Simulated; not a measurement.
Consider Cu in the fcc (Cu type) structure (space group Fm-3m, No. 225; a = 3.518 Å; relaxed with 0.1 eV smearing). Axes: x, y, z lie along the cube axes.

Computed with plane-wave PAW DFT at the LDA level (unnamed code 420 eV), scalar-relativistic without spin-orbit coupling.

Strains are applied to the cell and any free atomic positions relax.

One change was made to it. Results:

The energy increases by 5.5 meV/atom; the shortest interatomic distance falls by 0.050 Å to 2.438 Å.

**Question.** Which of these changes matches the shifts?
A. tensor shear ε_xy = +1.14 %
B. tensor shear ε_xy = +0.29 %
C. tensor shear ε_xy = +0.86 %
D. tensor shear ε_xy = +1.43 %
E. tensor shear ε_xy = +2.00 %

**Answer.** E, tensor shear ε_xy = +2.00 %. For comparison, the energy relative to the base in the other runs: tensor shear ε_xy = +1.14 % gives +1.8 meV/atom; tensor shear ε_xy = +0.86 % gives +1.0 meV/atom; tensor shear ε_xy = +0.29 % gives +0.1 meV/atom; tensor shear ε_xy = +1.43 % gives +2.8 meV/atom.

Whether these cells are dynamically stable was not tested. All final runs are without spin polarisation.
